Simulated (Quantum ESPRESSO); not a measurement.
Worked example: self-consistent single point of CsCl (P4mm, 2 atoms in the cell) in Quantum ESPRESSO

Level of theory: PBE, GBRV 1.5 ultrasoft (PBE) pseudopotentials (plane waves; Quantum ESPRESSO 7.5).

Input:

```fortran
&control
   calculation = 'scf'
   outdir = './work'
   pseudo_dir = './'
   tprnfor = .true.
   tstress = .true.
/
&system
   ibrav = 6
   celldm(1) = 7.8245999916
   celldm(3) = 1.000000000000
   nat = 2
   ntyp = 2
   ecutwfc = 40
   ecutrho = 200
   occupations = 'smearing'
   smearing = 'fd'
   degauss = 0.00147
/
&electrons
   conv_thr = 1.0d-8
   mixing_beta = 0.3
/
ATOMIC_SPECIES
Cs   132.9055  cs_pbe_v1.uspp.F.UPF
Cl    35.4500  cl_pbe_v1.4.uspp.F.UPF
ATOMIC_POSITIONS crystal
Cs    0.0000000000    0.0000000000    0.0120760000
Cl    0.5000000000    0.5000000000    0.5000000000
K_POINTS automatic
6 6 6  0 0 0
```

Log, with long lists cut:

```
     G-vector sticks info
     --------------------
     sticks:   dense  smooth     PW     G-vecs:    dense   smooth      PW
     Sum         973     777    241                22983    16375    2801

     bravais-lattice index     =            6
     lattice parameter (alat)  =       7.8246  a.u.
     unit-cell volume          =     479.0562 (a.u.)^3
     number of atoms/cell      =            2
     number of atomic types    =            2
     number of electrons       =        16.00
     number of Kohn-Sham states=           12
     kinetic-energy cutoff     =      40.0000  Ry
     charge density cutoff     =     200.0000  Ry
     scf convergence threshold =      1.0E-08
     mixing beta               =       0.3000
     number of iterations used =            8  plain     mixing
     Exchange-correlation=  SLA  PW   PBX  PBC
                           (   1   4   3   4   0   0   0)

     crystal axes: (cart. coord. in units of alat)
               a(1) = (   1.000000   0.000000   0.000000 )
               a(2) = (   0.000000   1.000000   0.000000 )
               a(3) = (   0.000000   0.000000   1.000000 )

     reciprocal axes: (cart. coord. in units 2 pi/alat)
               b(1) = (  1.000000  0.000000  0.000000 )
               b(2) = (  0.000000  1.000000  0.000000 )
               b(3) = (  0.000000  0.000000  1.000000 )

     ./cs_pbe_v1.uspp.F.UPF
     Pseudo is Ultrasoft + core correction, Zval =  9.0
     Using radial grid of  905 points,  6 beta functions with:
     Q(r) pseudized with  6 coefficients,  rinner =    1.500   1.500   1.500
                                                       1.500   1.500

     ./cl_pbe_v1.4.uspp.F.UPF
     Pseudo is Ultrasoft + core correction, Zval =  7.0
     Using radial grid of  909 points,  6 beta functions with:
     Q(r) pseudized with  8 coefficients,  rinner =    1.300   1.300   1.300
                                                       1.300   1.300

     atomic species   valence    mass     pseudopotential
     Cs                9.00   132.90550     Cs( 1.00)
     Cl                7.00    35.45000     Cl( 1.00)

      8 Sym. Ops. (no inversion) found

   Cartesian axes

     site n.     atom                  positions (alat units)
         1        Cs     tau(   1) = (   0.0000000   0.0000000   0.0120760  )
         2        Cl     tau(   2) = (   0.5000000   0.5000000   0.5000000  )

     number of k points=    40  Fermi-Dirac smearing, width (Ry)=  0.0015
                       cart. coord. in units 2pi/alat
        k(    1) = (   0.0000000   0.0000000   0.0000000), wk =   0.0092593
        k(    2) = (   0.0000000   0.0000000   0.1666667), wk =   0.0185185
        k(    3) = (   0.0000000   0.0000000   0.3333333), wk =   0.0185185
   [... 37 lines left out ...]

     Dense  grid:    22983 G-vectors     FFT dimensions: (  36,  36,  36)

     Smooth grid:    16375 G-vectors     FFT dimensions: (  32,  32,  32)

     Initial potential from superposition of free atoms

     starting charge      15.9606, renormalised to      16.0000

     negative rho (up, down):  1.550E-02 0.000E+00

     Self-consistent Calculation

     iteration #  1     ecut=    40.00 Ry     beta= 0.30
     Davidson diagonalization with overlap
     ethr =  1.00E-02,  avg # of iterations =  3.7

     Threshold (ethr) on eigenvalues was too large:
     Diagonalizing with lowered threshold

     Davidson diagonalization with overlap
     ethr =  5.18E-04,  avg # of iterations =  1.9

     negative rho (up, down):  1.570E-02 0.000E+00

     total energy              =     -96.63618221 Ry
     estimated scf accuracy    <       0.08005110 Ry

     iteration #  2     ecut=    40.00 Ry     beta= 0.30
     Davidson diagonalization with overlap
     ethr =  5.00E-04,  avg # of iterations =  1.9

     negative rho (up, down):  1.557E-02 0.000E+00

     total energy              =     -96.63821515 Ry
     estimated scf accuracy    <       0.01290909 Ry

     iteration #  3     ecut=    40.00 Ry     beta= 0.30
     Davidson diagonalization with overlap
     ethr =  8.07E-05,  avg # of iterations =  4.3

     negative rho (up, down):  1.505E-02 0.000E+00

     total energy              =     -96.64066412 Ry
     estimated scf accuracy    <       0.00182771 Ry

   [... 4 blocks of this kind left out ...]

     iteration #  8     ecut=    40.00 Ry     beta= 0.30
     Davidson diagonalization with overlap
     ethr =  7.17E-09,  avg # of iterations =  2.9

     negative rho (up, down):  1.506E-02 0.000E+00

     total energy              =     -96.64084689 Ry
     estimated scf accuracy    <       0.00000002 Ry

     iteration #  9     ecut=    40.00 Ry     beta= 0.30
     Davidson diagonalization with overlap
     ethr =  1.16E-10,  avg # of iterations =  5.9

     negative rho (up, down):  1.505E-02 0.000E+00

     End of self-consistent calculation

          k = 0.0000 0.0000 0.0000 (  2103 PWs)   bands (ev):

   -16.4526  -9.2288  -2.9491  -2.9491  -2.9485   2.9277   2.9293   2.9293
     8.1445   8.3505   8.3562  12.9224

          k = 0.0000 0.0000 0.1667 (  2032 PWs)   bands (ev):

   -16.4335  -9.2375  -3.0921  -2.9163  -2.9163   2.5918   2.8767   2.8767
     8.5298   8.7428   9.0025  12.6925

   [... 38 blocks of this kind left out ...]

     the Fermi energy is     5.9815 ev

!    total energy              =     -96.64084696 Ry
     estimated scf accuracy    <          2.1E-09 Ry
     smearing contrib. (-TS)   =       0.00000000 Ry
     internal energy E=F+TS    =     -96.64084696 Ry

     The total energy is F=E-TS. E is the sum of the following terms:
     one-electron contribution =      -6.98162980 Ry
     hartree contribution      =      10.18188311 Ry
     xc contribution           =     -39.79277341 Ry
     ewald contribution        =     -60.04832686 Ry

     convergence has been achieved in   9 iterations

     negative rho (up, down):  1.505E-02 0.000E+00

     Forces acting on atoms (cartesian axes, Ry/au):

     atom    1 type  1   force =     0.00000000    0.00000000   -0.00149409
     atom    2 type  2   force =     0.00000000    0.00000000    0.00149409

     Total force =     0.002113     Total SCF correction =     0.000017

     negative rho (up, down):  1.505E-02 0.000E+00
          total   stress  (Ry/bohr**3)                   (kbar)     P=        7.15
   0.00004869   0.00000000   0.00000000            7.16        0.00        0.00
   0.00000000   0.00004869   0.00000000            0.00        7.16        0.00
   0.00000000   0.00000000   0.00004835            0.00        0.00        7.11

   JOB DONE.
```

The run converged in 9 iterations.

The starting cell has typed, rounded lattice constants, without a prior relaxation at this level. Its lattice was rescaled by up to half a per cent. One atom was moved a little off its site on purpose.
